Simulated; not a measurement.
Model: beta-cristobalite SiO2(100) with geminal silanols, 2x2 cell, lowest Si atoms H-capped and held; cell 10.3 x 10.3 Å; in-plane lattice constant set by hand; about 5 Å thick over the host's atoms, 20 atoms held. Method: PBE-D3(BJ) (plane waves to 420 eV, PAW). k mesh 1 x 1 x 1. The slab states were run without spin polarisation. No spin-orbit coupling. No Hubbard U. Slab thickness, cell and mesh are as stated and are not converged limits. No zero-point or entropy terms are included. Each state was relaxed from one prepared geometry.

One H2O a cell is brought to the surface left by an earlier step (WCl6 exchanges a ligand with a surface O-H group and HCl forms), after HCl has left. Relaxed result near the molecule:

| atom | x (Å) | y (Å) | z (Å) |
|---|---|---|---|
| H(37) | 1.309 | 9.799 | 7.424 |
| H(41) | 2.216 | 4.485 | 6.744 |
| H(47) | 6.519 | 9.608 | 7.303 |
| O(50) | 5.225 | 5.552 | 7.105 |
| W(a0) | 4.921 | 6.204 | 8.800 |
| Cl(a2) | 4.643 | 7.140 | 10.909 |
| Cl(a3) | 3.134 | 4.817 | 9.150 |
| Cl(a4) | 6.770 | 7.655 | 8.508 |
| Cl(a5) | 3.540 | 7.847 | 7.933 |
| Cl(a6) | 6.362 | 4.650 | 9.703 |
| O(b0) | 4.035 | 3.934 | 12.316 |
| H(b1) | 4.923 | 3.548 | 12.250 |
| H(b2) | 4.194 | 4.890 | 12.232 |

Problem. What is the adsorption energy against the free H2O and the slab before, and how much of it is dispersion?

Solution. -0.12 eV (negative: bound); the D3 term gives -0.07 eV of it. Its closest contacts to the rest of the cell: H(b2)...Cl(a2) 2.65 Å, H(b1)...Cl(a6) 3.13 Å, H(b2)...Cl(a3) 3.26 Å.

The cristobalite slab is an idealised model of a hydroxylated silica surface, not a relaxed bulk phase.
